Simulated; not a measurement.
GaP (I-4m2), PBE with spin-orbit coupling, rigid bands: Condition of this run: uniaxial stress along [001] of 1.4 GPa (compression positive) (the target of the relaxation). band gap 1.38 eV, N_c = 1.25e19 cm⁻³ and N_v = 7.60e18 cm⁻³ at 300 K, conductivity masses along y (a = (0.00, 2.73, 2.68) Å; b = (2.73, 0.00, 2.68) Å; c = (2.73, 2.73, 0.00) Å) of 0.250 mₑ (electrons) and 0.453 mₑ (holes). Take k_BT = 0.02585 eV.

A film of it is 8 nm thick, with its normal along the direction named. Estimate the confinement energies in an infinite well.

ħ²π²/(2m t²) = 0.376 eV·nm²/(m/mₑ × t²) gives 23.5 meV for electrons and 13.0 meV for holes, so the gap would widen to about 1.42 eV. Finite barriers and nonparabolic bands lower this, and with several valleys or bands the heaviest mass along the normal sets the lowest level, not this average.

Find the intrinsic carrier density and the intrinsic Fermi level.

n_i = √(N_c N_v) exp(−E_g/2k_BT) = 9.75e18 × exp(−26.69) = 2.5e7 cm⁻³. The level lies (k_BT/2) ln(N_v/N_c) = -6 meV from mid-gap (positive towards the conduction band). Each 0.1 eV added to the gap lowers n_i by a factor of 6.9.

What thermal injection velocity √(2k_BT/πm) limits a ballistic channel along the direction named?

1.08e7 cm/s for electrons and 7.99e6 cm/s for holes, a ratio of √(m_h/m_e) = 1.35, for dilute carriers.

Rigid, parabolic bands with the computed gap; masses take one relaxation time for all states. Geometry: cell and atoms relaxed with PBEsol.
